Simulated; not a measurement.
Results of dielectric-dependent PBE hybrid (plane waves, PAW) for antifluorite K2O.

Run with plane-wave cutoff 460 eV, 8×8×8 k mesh, Fermi–Dirac smearing 0.01 eV, scalar-relativistic PAW data made under PBE.

The cell has the measured lattice: a = 6.4401 Å, b = 6.4401 Å, c = 6.4401 Å, α = 90.00°, β = 90.00°, γ = 90.00°.

Problem. Predict the band gap and smallest direct gap on the k points sampled.

Solution. 
* **band gap**: 4.27 eV (on the SCF k mesh) (indirect)
* **smallest direct gap on the k points sampled**: 4.73 eV

Note: cell and atoms aren't relaxed at this level (pressure -1.0 GPa).

Static lattice: no zero-point or thermal effects.

The result took about 100 core-seconds (a rough figure).

The program is a first-principles code.
